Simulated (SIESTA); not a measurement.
Input and output of a self-consistent single point for KTlO2 (R3m, 4 atoms in the cell) (SIESTA).

Computed with LDA PW92, numerical atomic orbitals TZDP, PseudoDojo LDA standard norm-conserving potentials (rewritten from UPF to PSML) (SIESTA 5.4.2).

```
KTlO2
1.0
    1.71813     0.99196     6.07173
   -1.71813     0.99196     6.07173
    0.00000    -1.98392     6.07173
K Tl O
1 1 2
Direct
  0.50274   0.50274   0.50274
  0.00000   0.00000   0.00000
  0.73208   0.73208   0.73208
  0.26792   0.26792   0.26792
```

Reference input (self-consistent single point, DFT, LDA PW92, numerical atomic orbitals DZP, PseudoDojo LDA standard norm-conserving potentials (rewritten from UPF to PSML)): XC.functional = LDA; XC.authors = PW92; potentials = PseudoDojo LDA standard; PAO.BasisSize = DZP; PAO.EnergyShift = 0.01 Ry; MeshCutoff = 300 Ry; kgrid.MonkhorstPack = 3 3 3; OccupationFunction = FD; ElectronicTemperature = 20 meV; MaxSCFIterations = 150; SCF.Mixer.Method = Pulay; SCF.Mixer.Weight = 0.1. This run's input differs from it in these lines:

```diff
@@ -27,3 +27,3 @@
 XC.authors                   PW92
-PAO.BasisSize                DZP
+PAO.BasisSize                TZDP
 PAO.EnergyShift              0.01 Ry
```

The program printed (abridged):

```
reinit: Reading from file input.fdf

reinit: System Name: KTlO2
reinit: System Label: KTlO2

POLgen: Polarization orbital for state 2p
Split-norm parameter is too small, (degenerate 2nd zeta):   0.150000

Stopping Program from Node:    0
Stopping Program from Node:    0
```

The program stopped before any SCF iteration, while it generated the basis: TZDP asks for a second zeta of the polarization orbitals, and for oxygen's 2p shell the split-norm of 0.15 was too small to give one distinct from the first. With DZP, which needs only one, the same input ran and converged.

The starting cell comes from a database of computed structures (which also holds hypothetical and non-ambient phases and stackings), without a prior relaxation at this level. Its lattice was rescaled by up to half a per cent. One atom was moved a little off its site on purpose.
